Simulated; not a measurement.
**A computed series for hypothetical fluorite YbSi2: element substitutions**

Base system: YbSi₂ in the fluorite structure (space group Fm-3m, No. 225; a = 6.457 Å; a hypothetical phase, not in the database extracts checked).

Each row replaces one element on all its sites; cell and atoms are relaxed.

Calculations: Kohn–Sham DFT with the PBE functional, run with PAW and 420 eV plane waves, spin-orbit coupling left out, earlier PAW set.

```csv
variant,density,shortest interatomic distance
base,5.65 g/cm³,2.796 Å
Yb → Sm,4.71 g/cm³,2.871 Å
Yb → Sc,2.78 g/cm³,…
Si → Pb,…,3.214 Å
Si → C,8.19 g/cm³,2.350 Å
```

Question: Complete the table.

Answer: 
- Yb → Sc, shortest interatomic distance: 2.698 Å
- Si → Pb, density: 9.54 g/cm³

The magnetic state is the one reached from the starting moments; the real material's order can differ, and small cells can't hold many antiferromagnetic ones. Open 4f shells without U are poorly described, and the f state was not checked. Whether these cells are dynamically stable was not tested. As relaxed here, SmSi2, ScSi2, YbPb2 and YbC2 are hypothetical phases, not in the database extracts checked. Seeded moments were not kept for the base, Si → Pb and Si → C. Spin-polarised in the final run: SmSi2; the other runs are not. An odd electron count without spin: ScSi2.
